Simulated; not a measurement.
A periodic model of amorphous Si30N45Ta3:

```
CELL_PARAMETERS angstrom
      9.60528     0.00000     0.00000
      0.00000     9.60528     0.00000
      0.00000     0.00000     9.60528
ATOMIC_POSITIONS crystal
  Si 0.23314 0.62117 0.69628
  Si 0.68384 0.09140 0.03946
  Si 0.00693 0.60673 0.12767
  Si 0.45091 0.58709 0.90254
  Si 0.18276 0.78029 0.94595
  Si 0.44008 0.11874 0.18204
  Si 0.87622 0.23360 0.81629
  Si 0.56385 0.39607 0.13729
  Si 0.93707 0.44311 0.60712
  Si 0.06460 0.46593 0.88615
  Si 0.71491 0.98261 0.75953
  Si 0.39883 0.17613 0.52182
  Si 0.26397 0.70618 0.26004
  Si 0.60008 0.82891 0.20330
  Si 0.48349 0.82515 0.58682
  Si 0.98179 0.25223 0.34774
  Si 0.03744 0.99001 0.85960
  Si 0.72189 0.61961 0.98522
  Si 0.20896 0.18572 0.26290
  Si 0.20102 0.42435 0.44686
  Si 0.75359 0.87256 0.46821
  Si 0.25472 0.93140 0.65362
  Si 0.10137 0.18464 0.62274
  Si 0.46308 0.59798 0.37004
  Si 0.29624 0.33216 0.99817
  Si 0.88026 0.87342 0.02582
  Si 0.85060 0.34877 0.10098
  Si 0.50007 0.87077 0.97298
  Si 0.06476 0.94871 0.41359
  Si 0.02606 0.69372 0.42888
  N  0.75889 0.15346 0.70116
  N  0.70088 0.75382 0.33882
  N  0.57988 0.21577 0.13138
  N  0.78018 0.49045 0.53808
  N  0.52985 0.64463 0.53005
  N  0.65997 0.86279 0.62910
  N  0.99683 0.44266 0.05411
  N  0.13267 0.02127 0.55979
  N  0.13057 0.34157 0.30579
  N  0.81531 0.21418 0.98464
  N  0.31016 0.76524 0.61921
  N  0.71501 0.04463 0.43023
  N  0.24593 0.28201 0.56287
  N  0.38048 0.52366 0.74093
  N  0.05464 0.09117 0.30222
  N  0.19223 0.91924 0.81504
  N  0.15409 0.80143 0.36441
  N  0.41188 0.00439 0.59748
  N  0.43847 0.74606 0.27565
  N  0.86285 0.93091 0.84879
  N  0.19828 0.35900 0.86730
  N  0.48059 0.95680 0.13181
  N  0.08924 0.54693 0.55397
  N  0.37223 0.75256 0.92368
  N  0.83309 0.31634 0.28170
  N  0.11872 0.63711 0.83370
  N  0.53635 0.29408 0.55584
  N  0.60368 0.73597 0.04479
  N  0.75625 0.95282 0.13168
  N  0.96139 0.27279 0.53070
  N  0.72031 0.47411 0.09263
  N  0.56395 0.46790 0.30147
  N  0.59206 0.00572 0.89034
  N  0.17321 0.67385 0.10869
  N  0.42998 0.44756 0.02658
  N  0.29419 0.55140 0.36935
  N  0.03300 0.15286 0.78571
  N  0.92316 0.41013 0.77978
  N  0.62724 0.56856 0.83541
  N  0.92969 0.83989 0.48073
  N  0.87935 0.69271 0.02933
  N  0.36658 0.14647 0.34441
  N  0.28965 0.18816 0.10030
  N  0.05727 0.91121 0.02301
  N  0.95389 0.59512 0.29964
  Ta 0.72823 0.21634 0.50868
  Ta 0.56207 0.49005 0.65235
  Ta 0.75330 0.54750 0.34468
```

Methods: PBE, scalar-relativistic without spin-orbit coupling; r2SCAN, scalar-relativistic without spin-orbit coupling; HSE06, scalar-relativistic without spin-orbit coupling. Neutral PBE cell, which sets geometry, pressure and energy: sampling: a 2×2×2 Γ-centred mesh; Fermi-Dirac width 0.02 eV; no spin polarisation. Exact exchange is cut at the faces of this 10 Å cell, which leaves hybrid gaps a finite-size error.

Preparation: random packing, a CHGNet melt and quench, and a DFT relaxation. N atoms were pushed apart during the dynamics, to hinder bonds among them. The hot cell started wider than the set density and was brought back towards it in steps. It is the lowest in DFT energy of 2 quenches. It is a model cell: composition and starting density were chosen by hand, and all elements were melted together. No dispersion term was used. The simulated quench is rapid and tends to freeze in more defects than a deposited or slowly cooled glass has. One small periodic cell is one sample of the glass; other quenches scatter about these values. The volume was held where the preparation left it.

Q: Give the pressure, the energy against reference phases and the spacing of the highest filled and lowest empty levels.

A: 
```json
{
 "Pressure on a 2×2×2 Γ-centred mesh": "2.72 GPa",
 "Largest force and stress component on that mesh (the relaxation ran on the zone centre alone)": "0.24 eV/Å and 6.3 GPa",
 "Energy relative to beta Si3N4 + Ta3N5 (Cmcm) (lowest mix at this level among the phases computed, not always the ambient ones)": "0.353 eV/atom",
 "Gap between localised states on a 2×2×2 Γ-centred mesh (PBE)": "1.57 eV",
 "Gap between localised states at the zone centre (PBE)": "1.65 eV",
 "Gap between localised states at the zone centre (r2SCAN)": "1.94 eV",
 "Gap between localised states at the zone centre (HSE06)": "2.82 eV",
 "Distance between the nearest levels spread over more than a fifth of the atoms or a third of the atoms of their main element (six at least) (PBE, zone centre)": "2.31 eV"
}
```

Q: At PBE and the zone centre, how localised are the states just below and above the Fermi level (participation number: the atoms over which a state spreads)?

A: The highest filled state is spread over 4.7 atoms' worth, largest on N51, with weights by element (charge in smoothed Voronoi cells) N 0.87, Si 0.11, Ta 0.02. The lowest empty state is spread over 5.0 atoms' worth, largest on Ta77, with weights by element (charge in smoothed Voronoi cells) Ta 0.53, N 0.34, Si 0.12.

At PBE the levels at both edges of the gap are localised (band-tail or defect states), and the nearest spread-out levels lie 2.3 eV apart at the zone centre.

Bonds are counted up to Si-Si 2.60 Å, Si-N 2.18 Å, Si-Ta 2.78 Å, N-N 1.70 Å, N-Ta 2.65 Å, Ta-Ta 3.12 Å. Two cations that share two anions don't count as bonded, nor two that share one unless they lie closer than Si-Si 2.38 Å, Si-Ta 2.71 Å, Ta-Ta 3.04 Å.

Added carriers, by PBE, scalar-relativistic without spin-orbit coupling run with an electronic-structure code on the zone centre alone. Charged cells keep the cell fixed and stand in a uniform background, with no image correction, at a width of 0.01 eV; where the count is odd the moment is locked at 1 μB, unless the neutral cell bore moments. Each starts from the undistorted neutral geometry alone. PBE's self-interaction favours spread-out carriers, so it can miss traps that a hybrid finds.

Q: What happens at PBE when the cell takes an extra electron and the atoms relax?

A: Relaxation lowers the charged cell by 0.30 eV. The largest moves are Si15 0.26 Å, N48 0.16 Å, N35 0.14 Å, N49 0.13 Å. The level that holds the added charge spreads over 8.0 atoms' worth, most on Si15 (weight 0.32): a partly localised carrier. No bond crosses its cut-off with a change of over 0.15 Å (metal-metal contacts aside). Made neutral again at that geometry, the cell lies +0.62 eV from the neutral start.

Q: What happens at PBE when the cell takes a hole and the atoms relax?

A: Relaxation lowers the charged cell by 0.20 eV. The largest moves are N67 0.11 Å, N51 0.08 Å, N44 0.07 Å, Si10 0.06 Å. The level that was emptied spreads over 5.3 atoms' worth, most on N51 (weight 0.40): a localised (trapped) carrier, which neighbours of that atom can share. No bond crosses its cut-off with a change of over 0.15 Å (metal-metal contacts aside). Made neutral again at that geometry, the cell lies +0.34 eV from the neutral start.

A PBE run started with 1 μB on atoms that lack a bond or may hold spare charge lost its moments; other starts weren't tried.
